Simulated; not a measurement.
We look at the energy of the reaction as written. Reaction: 2 cell B → cell A. Negative: the products are lower in energy.

Cell A: a slab of WSe2 (P6₃/mmc) cut along (0001), 6 atoms, hexagonal cell of 3.28 Å (9.3 Å²), symmetry P-3m1 within 0.02 Å, 9.8 Å thick under 15 Å of vacuum, in-plane vectors held at the crystal's; planes from bottom to top: (Se | W | Se) × 2, in two layers with no bond between them; all atoms within 0.5 Å of the crystal's sites, in a cell too small to show a reconstruction; spin state with PBE: run without spin, k-point mesh 10×10×1.
```
CELL_PARAMETERS angstrom
      3.27906     0.00000     0.00000
     -1.63953     2.83975     0.00000
      0.00000     0.00000    25.24206
ATOMIC_POSITIONS crystal
  Se 0.66667 0.33333 0.30630
  W  0.33333 0.66667 0.37310
  Se 0.66667 0.33333 0.43988
  Se 0.33333 0.66667 0.56012
  W  0.66667 0.33333 0.62690
  Se 0.33333 0.66667 0.69370
```

Cell B: a layer of WSe2 (P6₃/mmc), 3 atoms, hexagonal cell of 3.28 Å (9.3 Å²), symmetry P-6m2 within 0.02 Å, 3.4 Å thick under 16 Å of vacuum, in-plane vectors held at the crystal's; planes from bottom to top: Se | W | Se; all atoms within 0.5 Å of the crystal's sites, in a cell too small to show a reconstruction; spin state with PBE: run without spin, k-point mesh 10×10×1.
```yaml
crystal:
  lattice:
    - [3.27906, 0.00000, 0.00000]
    - [-1.63953, 2.83975, 0.00000]
    - [0.00000, 0.00000, 19.14343]
  atoms:
    - { symbol: Se, position: [0.66667, 0.33333, 0.41187] }
    - { symbol: W, position: [0.33333, 0.66667, 0.50000] }
    - { symbol: Se, position: [0.66667, 0.33333, 0.58813] }
```

Computed with an electronic-structure code (plane waves, PAW), its PAW set soft_1, cutoff 420 eV, 500 eV for r2SCAN. The structures are at rest with PBE+D3(BJ), within the held lattices; other levels are single points on them. HSE06 runs on coarser k-point meshes, mended by the PBE difference between the two meshes. Neutral cells; Fermi-Dirac smearing of at most 0.05 eV in the solids, energies taken to zero width. The lattices are those relaxed with PBE+D3(BJ), so at other levels the solids can be strained, which adds to the spread. A dispersion term (D3(BJ), or D4 for r2SCAN) was computed beside these levels and is taken off wherever the name lacks it. Nuclei at rest; no vibrational terms. The structures are the rest points that the relaxations reached, not proven lowest. Spin-orbit coupling is left out. The d electrons get no Hubbard U. Values are for these cell sizes.

Levels: PBE, PBE+D3(BJ), LDA, r2SCAN, r2SCAN+D4, HSE06.

**Question.** Is the change downhill or uphill at each level?

**Answer.** uphill: PBE (0.06); downhill: PBE+D3(BJ) (-0.33), LDA (-0.13), r2SCAN+D4 (-0.18); too close to call: r2SCAN (-0.01), HSE06 (0.05) (values in eV; within 0.05 eV of zero counts as too close to call). The levels shown span 0.39 eV, from PBE+D3(BJ) (-0.33) to PBE (0.06). They disagree on the sign.

The program is an electronic-structure code.
